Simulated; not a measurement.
zinc blende GaP, (001) cell, on its own PBE lattice.

```yaml
crystal:
  lattice:
    - [3.89389, 0.00000, 0.00000]
    - [0.00000, 3.89389, 0.00000]
    - [0.00000, 0.00000, 5.50491]
  atoms:
    - { symbol: Ga, position: [0.00000, 0.00000, 0.00000] }
    - { symbol: P, position: [0.50000, 0.00000, 0.25000] }
    - { symbol: Ga, position: [0.50000, 0.50000, 0.50000] }
    - { symbol: P, position: [0.00000, 0.50000, 0.75000] }
```

Methods: PBE (plane waves to 420 eV, PAW); r2SCAN (plane waves to 500 eV, PAW); PBE with spin-orbit coupling (plane waves to 420 eV, PAW); HSE06 (plane waves to 420 eV, PAW); HSE06 with spin-orbit coupling (plane waves to 420 eV, PAW). Geometries and values that name no level are of the first. Values not marked SOC have no spin–orbit coupling; PBE gaps are too small against experiment. Its k-point mesh 8×8×6, Fermi–Dirac width 0.01 eV. HSE06 ran on meshes of its own (5×5×4, 4×4×3); its edges and gaps are taken over the mesh and over extra points off it, mostly where PBE has its edges.

All levels ran on one geometry.

```tsv
level	mesh	gap (eV)	valence edge over the mean potential (eV)	conduction edge (eV)
PBE	8×8×6	1.58	3.36	4.94
r2SCAN	8×8×6	1.89	3.17	5.06
HSE06	5×5×4	[?]	[?]	[?]
PBE+SOC	8×8×6	1.55	3.39	4.94
HSE06+SOC	4×4×3	[?]	[?]	[?]
```

Question: Fill in the missing entries.

Answer: 
- HSE06, gap (eV): 2.32
- HSE06, valence edge over the mean potential (eV): 2.93
- HSE06, conduction edge (eV): 5.26
- HSE06+SOC, gap (eV): 2.32
- HSE06+SOC, valence edge over the mean potential (eV): 2.97
- HSE06+SOC, conduction edge (eV): 5.28

Question: How far does the split-off band lie under the valence top at Γ?

Answer: 0.08 eV (PBE+SOC), 0.10 eV (HSE06+SOC).
